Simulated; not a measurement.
Cost and result by functional for the adsorption energy of H on the 1x1 (0001) surface of TiB2 (cut with top plane Ti), one in a 2x2 cell, started at the site 'over B at depth 1.5 Å', in the program (plane waves, PAW). Single points on the PBE structure, on one kind of machine; costs are rough ratios of the slab run's core time (references not counted) to the cheapest single point. r2SCAN's cost holds its higher cutoff (500 against 420 eV). The yardstick is r2SCAN, the highest level run here, not a measurement.

Slab: 41 atoms, 9.6 Å thick at the start under the adsorbate (thin: gaps and levels are the slab's own); k 5x5x1, smearing 0.1 eV, dipole-corrected; 16 atoms held, the rest relaxed; symmetry of the start imposed; no spin, no spin-orbit, no U, no dispersion correction. At the end it is bonded to 3 Ti. In PBE it is, or lies within 0.03 eV of, the lowest of the starts that converged. These notes are the PBE run's. Adsorption energies are against ½ H2(g). A negative adsorption energy means that the adsorbate is more stable on the surface than in its reference.

| functional | relative cost | adsorption energy (eV) | less r2SCAN (eV) |
|---|---|---|---|
| RPBE | 1 | -1.09 | 0.25 |
| r2SCAN | 2 | -1.34 | 0.00 |
| PBE (the relaxed run's value) | – | -1.21 | 0.13 |

Of the other levels, PBE lies closest to r2SCAN (0.13 eV) and RPBE furthest (0.25 eV). Differences are of unrounded values. Closeness to the yardstick is no proof of accuracy.

The program is a quantum-chemistry and plane-wave code.
